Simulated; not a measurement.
# One base run on TcTe (Cmcm, 4 atoms in the cell) and variants with one or two settings moved

```yaml
crystal:
  lattice:
    - [2.52232, -6.66533, 0.00000]
    - [2.52232, 6.66533, 0.00000]
    - [0.00000, 0.00000, 4.97079]
  atoms:
    - { symbol: Te, position: [0.56400, 0.43600, 0.25000] }
    - { symbol: Te, position: [0.43600, 0.56400, 0.75000] }
    - { symbol: Tc, position: [0.85475, 0.14525, 0.25000] }
    - { symbol: Tc, position: [0.14525, 0.85475, 0.75000] }
```

Base run A: the program with PBE, self-consistent single point.

Its settings: kpoints.mp_grid.grid = 6 6 6; hamiltonian.xc = pbe; hamiltonian.pseudopotentials = {kind: paw} (the program's default PAW files); scf.occupations.method = cold; scf.occupations.width = 0.136 eV.

The starting cell was generated: these elements placed on a structure prototype, without a prior relaxation; it need not be a known phase or ordering of this composition. Spin-orbit coupling is off. Spin polarisation is off and no magnetic state was tried; with the Tc atoms this far from their neighbours one may well lie lower, so all values here are for the non-magnetic state. In the base run, with a pressure of about -11 GPa the cell is stretched well beyond its equilibrium volume at this level. In the base run, forces exceed 1 eV/Å. The program's pressure includes its estimate of the finite-basis (Pulay) stress.

ΔF is the free energy per atom less that of run A. 

Runs:
- B: scf.convergence.dr2_threshold: default (1e-07 eV) → 1e-12 eV
- C: kpoints.mp_grid.grid: 6 6 6 → 4 4 4; kpoints.mp_grid.shift: default → 0.5 0.5 0.5
- D: kpoints.mp_grid.grid: 6 6 6 → 4 4 4; scf.occupations.width: 0.136 eV → 0.1 eV
- E: crystal.symmetry.detect: default → false
- F: scf.occupations.width: 0.136 eV → 0.05 eV
- G: scf.mixing.algorithm: default (the program chose MSR1) → anderson; scf.mixing.beta: default → 0.3
- H: scf.mixing.preconditioner: default (the program chose LDOS) → local_kerker

```tsv
run	ΔF (meV/atom)	pressure (GPa)	largest force (eV/Å)	k-points
A	0.00	-10.87	1.262	52
B	0.00	-10.87	1.262	52
C	0.41	-10.89	1.307	12
D	1.48	-10.88	1.241	21
E	0.00	-10.87	1.262	112
F	3.5	-10.94	1.290	52
G	0.00	-10.87	1.262	52
H	0.00	-10.87	1.262	52
```

Run F against A: The free energy rises by 3.5 meV/atom, the pressure hardly changes (-10.87 to -10.94 GPa) and the largest force goes from 1.262 to 1.290 eV/Å.

Run C against A: The free energy is nearly the same (within 1 meV/atom), the pressure moves little (-10.87 to -10.89 GPa) and the largest force goes from 1.262 to 1.307 eV/Å.

Keys are those of the program.
